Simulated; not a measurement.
Start of a relaxation of InSe on InSe (facing Se atop Se, which symmetry holds and which is mostly a maximum against sliding):

```xyz
8
Lattice="4.0291 0.0000 0.0000 -2.0145 3.4893 0.0000 0.0000 0.0000 31.8600" Properties=species:S:1:pos:R:3 pbc="T T T"
Se     2.0145     1.1631     9.0000
In     0.0000     2.3262    10.2800
In     0.0000     2.3262    13.1000
Se     2.0145     1.1631    14.3800
Se     2.0145     1.1631    17.4800
In     0.0000     0.0000    18.7600
In     0.0000     0.0000    21.5800
Se     2.0145     1.1631    22.8600
```

Level of theory: PBE+D3(BJ) (plane waves to 420 eV, PAW). No spin–orbit coupling. Its k-point mesh 9×9×1, Fermi–Dirac width 0.01 eV. A dipole correction is on.

Held fixed: the whole cell; free forces relaxed under 0.012 eV/Å.

Task: What does it relax into, and how much energy is released?

Result: The energy falls by 0.142 eV, and the end has space group P-3m1, which the start had and the run cannot lower; the largest move of an atom within the cell is 0.319 Å (In6).

```xyz
8
Lattice="4.0291 0.0000 0.0000 -2.0145 3.4893 0.0000 0.0000 0.0000 31.8600" Properties=species:S:1:pos:R:3 pbc="T T T"
Se     2.0145     1.1631     8.6931
In     0.0000     2.3262     9.9868
In     0.0000     2.3262    12.7813
Se     2.0145     1.1631    14.0749
Se     2.0145     1.1631    17.7851
In     0.0000     0.0000    19.0787
In     0.0000     0.0000    21.8732
Se     2.0145     1.1631    23.1669
```
